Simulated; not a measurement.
Start of a relaxation of (Sr,Ba)HfO3 alloy cell BaHf2SrO6 (perovskite start), prepared with a machine-learned potential:

```xyz
20
Lattice="4.1705 4.1727 0.0002 -4.1693 4.1714 -0.0015 0.0018 -0.0013 8.3326" Properties=species:S:1:pos:R:3 pbc="T T T"
Sr     0.0112    -0.0115    -0.0097
Ba     0.0173     0.0004     4.1571
Sr     0.0061     4.2031     0.0074
Ba     0.0017     4.1928     4.1699
Hf     2.0970     2.0956     2.0493
Hf     2.0973     2.0993     6.2781
Hf    -2.0748     2.0976     2.0481
Hf    -2.0756     2.1017     6.2785
O      2.3138     1.9552    -0.0032
O      1.9631     2.1997     4.1631
O     -2.2954     2.2504    -0.0031
O     -1.9412     2.0086     4.1628
O     -2.0999     4.1843     2.1441
O     -2.0840     4.1857     6.1816
O      2.1333     4.1852     1.8935
O      2.1088     4.1878     6.4360
O      0.0113     2.1305     1.8473
O      0.0108     2.1087     6.4806
O      0.0136     6.2364     2.1925
O      0.0129     6.2607     6.1274
```

Calculation: PBE (plane waves to 420 eV, PAW). Scalar-relativistic, without spin–orbit coupling. Its k-point mesh 4×4×3, Fermi–Dirac width 0.01 eV.

Held fixed: nothing of the cell; free forces relaxed under 0.03 eV/Å.

What does it relax into, and how much energy is released?

The energy falls by 0.062 eV, and the end has space group P1.

```xyz
20
Lattice="4.1593 4.1788 -0.0008 -4.1645 4.1840 0.0001 -0.0009 -0.0007 8.3068" Properties=species:S:1:pos:R:3 pbc="T T T"
Sr    -0.0022     0.0084    -0.0014
Ba     0.0254    -0.0161     4.1507
Sr     0.0386     4.2210    -0.0039
Ba    -0.0156     4.2140     4.1512
Hf     2.0905     2.1014     2.0380
Hf     2.0900     2.0998     6.2631
Hf    -2.0725     2.1094     2.0384
Hf    -2.0730     2.1079     6.2634
O      2.4183     1.9070    -0.0028
O      1.8706     2.2416     4.1504
O     -2.4123     2.2878    -0.0026
O     -1.8523     1.9687     4.1508
O     -2.1091     4.1967     2.1864
O     -2.0841     4.1945     6.1147
O      2.1236     4.1943     1.8297
O      2.0969     4.1921     6.4709
O      0.0087     2.1402     1.7347
O      0.0077     2.1116     6.5671
O      0.0059     6.2537     2.2972
O      0.0049     6.2742     6.0029
```
